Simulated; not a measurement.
Start of a relaxation of (CdTe)11/(HgSe)4 zinc blende (111) superlattice on HgSe:

```
CELL_PARAMETERS angstrom
      4.42679     0.00000     0.00000
     -2.21340     3.83371     0.00000
      0.00000     0.00000    57.87109
ATOMIC_POSITIONS crystal
  Cd 0.00000 0.00000 0.00000
  Te 0.00000 0.00000 0.05115
  Cd 0.33333 0.66667 0.06820
  Te 0.33333 0.66667 0.11935
  Cd 0.66667 0.33333 0.13640
  Te 0.66667 0.33333 0.18755
  Cd 0.00000 0.00000 0.20460
  Te 0.00000 0.00000 0.25575
  Cd 0.33333 0.66667 0.27280
  Te 0.33333 0.66667 0.32395
  Cd 0.66667 0.33333 0.34100
  Te 0.66667 0.33333 0.39215
  Cd 0.00000 0.00000 0.40920
  Te 0.00000 0.00000 0.46035
  Cd 0.33333 0.66667 0.47740
  Te 0.33333 0.66667 0.52855
  Cd 0.66667 0.33333 0.54560
  Te 0.66667 0.33333 0.59675
  Cd 0.00000 0.00000 0.61380
  Te 0.00000 0.00000 0.66494
  Cd 0.33333 0.66667 0.68199
  Te 0.33333 0.66667 0.73314
  Hg 0.66667 0.33333 0.74948
  Se 0.66667 0.33333 0.79631
  Hg 0.00000 0.00000 0.81193
  Se 0.00000 0.00000 0.85877
  Hg 0.33333 0.66667 0.87438
  Se 0.33333 0.66667 0.92122
  Hg 0.66667 0.33333 0.93683
  Se 0.66667 0.33333 0.98367
```

Level of theory: PBE (plane waves to 420 eV, PAW). No spin–orbit coupling. Its k-point mesh 9×9×1, Fermi–Dirac width 0.01 eV.

Held fixed: cell quantities a, b, angles; free forces relaxed under 0.02 eV/Å.

Task: What does it relax into, and how much energy is released?

Result: The energy falls by 0.549 eV, and the end has space group P3m1, which the start had and the run cannot lower.

```
CELL_PARAMETERS angstrom
      4.42679     0.00000     0.00000
     -2.21340     3.83371     0.00000
      0.00000     0.00000    58.30814
ATOMIC_POSITIONS crystal
  Cd 0.00000 0.00000 0.99933
  Te 0.00000 0.00000 0.04844
  Cd 0.33333 0.66667 0.06810
  Te 0.33333 0.66667 0.11681
  Cd 0.66667 0.33333 0.13649
  Te 0.66667 0.33333 0.18518
  Cd 0.00000 0.00000 0.20489
  Te 0.00000 0.00000 0.25356
  Cd 0.33333 0.66667 0.27328
  Te 0.33333 0.66667 0.32194
  Cd 0.66667 0.33333 0.34166
  Te 0.66667 0.33333 0.39032
  Cd 0.00000 0.00000 0.41004
  Te 0.00000 0.00000 0.45869
  Cd 0.33333 0.66667 0.47842
  Te 0.33333 0.66667 0.52707
  Cd 0.66667 0.33333 0.54680
  Te 0.66667 0.33333 0.59546
  Cd 0.00000 0.00000 0.61519
  Te 0.00000 0.00000 0.66385
  Cd 0.33333 0.66667 0.68363
  Te 0.33333 0.66667 0.73227
  Hg 0.66667 0.33333 0.75250
  Se 0.66667 0.33333 0.79835
  Hg 0.00000 0.00000 0.81398
  Se 0.00000 0.00000 0.86033
  Hg 0.33333 0.66667 0.87592
  Se 0.33333 0.66667 0.92231
  Hg 0.66667 0.33333 0.93791
  Se 0.66667 0.33333 0.98445
```
